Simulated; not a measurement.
# KF: response to strain

Consider KF in the rock salt structure (space group Fm-3m, No. 225; a = 5.4207 Å). Axes: x, y, z lie along the cube axes.

Strains are applied to the cell and any free atomic positions relax.

Calculations: PBE, PAW, 420 eV (without spin-orbit coupling).

Notes on the quantities. pressure: mean of the normal stresses, compression positive.

| variant | band gap | electron mass | volume per atom | pressure |
|---|---|---|---|---|
| base | 5.96 eV | 0.55 mₑ (at Γ) | 19.91 Å³ | 0.0 kbar |
| uniaxial strain ε_zz = −3.00 % | 6.08 eV | 0.57 mₑ along z, 0.54 mₑ across (at Γ) | 19.31 Å³ | 10.3 kbar |
| uniaxial strain ε_zz = −2.50 % | 6.06 eV | 0.57 mₑ along z, 0.54 mₑ across (at Γ) | 19.41 Å³ | 8.3 kbar |
| uniaxial strain ε_zz = −2.00 % | 6.04 eV | 0.55 mₑ (at Γ) | 19.51 Å³ | 6.5 kbar |
| uniaxial strain ε_zz = −1.00 % | 6.00 eV | 0.55 mₑ (at Γ) | 19.71 Å³ | 3.1 kbar |
| uniaxial strain ε_zz = −0.50 % | 5.98 eV | 0.55 mₑ (at Γ) | 19.81 Å³ | 1.5 kbar |
| uniaxial strain ε_zz = +0.50 % | 5.93 eV | 0.55 mₑ (at Γ) | 20.01 Å³ | -1.4 kbar |
| uniaxial strain ε_zz = +1.50 % | 5.88 eV | 0.55 mₑ (at Γ) | 20.21 Å³ | -4.0 kbar |
| uniaxial strain ε_zz = +2.50 % | 5.83 eV | – | 20.41 Å³ | -6.3 kbar |
| uniaxial strain ε_zz = +3.00 % | 5.80 eV | – | 20.51 Å³ | -7.4 kbar |

Masses are band curvatures over ±0.01 Å⁻¹ around the edge. No phonon test of stability was made.
